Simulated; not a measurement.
The parent structure is ZnSe in the zinc blende structure (space group F-43m, No. 216; a = 5.733 Å). Axes: x, y, z lie along the cube axes.

Method: PBE/PAW, spin-orbit coupling left out.

Base values:

- Band gap: 1.15 eV
- Shortest interatomic distance: 2.482 Å

Now apply this change: uniaxial stress, 0.5 GPa compression along z; all other stress components relax to zero.

Problem. How does this affect the band gap?

Solution. The band gap decreases by 0.02 eV, from 1.15 eV to 1.13 eV.

Problem. Predict the new strain response.

Solution. The strain response (xx, yy, zz) amounts to (+0.39, +0.39, −1.09) %.

Problem. What does the calculation give for the shortest interatomic distance after the change?

Solution. The shortest interatomic distance drops by 0.002 Å (2.482 Å → 2.480 Å).

Beyond what the load breaks, stability against distortions was not tested.
